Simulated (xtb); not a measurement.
xtb 6.7.1, GFN2-xTB: Cu(hfac)(nacnac)(OH2)2, charge 0, multiplicity 2, 43 atoms. The geometry is a generated start, not checked to be a minimum at this level.

```yaml
run_flags: --grad
method: GFN2-xTB
"--acc": 1 (default)
"--etemp (K)": 300 (default)
basis_functions: 124
valence_electrons: 153
```

Charge 0 and multiplicity 2 are set for this test and not shown to be the ground state. GFN-xTB has no spin term: --uhf 1 sets the occupations alone.

One run each on 1 thread. Values of broydamp tried: 0.02, 0.05, 0.1, 0.2, 0.4 (default), 0.6, 0.8, 1.

Problem. Predict the course of the SCC iterations along this series.

Solution. Fewest SCC iterations, within one of each other: 0.2 with 17, 0.4 (default) with 16, 0.6 with 16. The count rises to 26 at 0.02. All converge to one solution.

```json
[
 {"broydamp": "0.02", "SCC iterations": "26", "end": "same solution"},
 {"broydamp": "0.05", "SCC iterations": "22", "end": "same solution"},
 {"broydamp": "0.1", "SCC iterations": "20", "end": "same solution"},
 {"broydamp": "0.2", "SCC iterations": "17", "end": "same solution"},
 {"broydamp": "0.4 (default)", "SCC iterations": "16", "end": "same solution"},
 {"broydamp": "0.6", "SCC iterations": "16", "end": "same solution"},
 {"broydamp": "0.8", "SCC iterations": "18", "end": "same solution"},
 {"broydamp": "1", "SCC iterations": "20", "end": "same solution"}
]
```
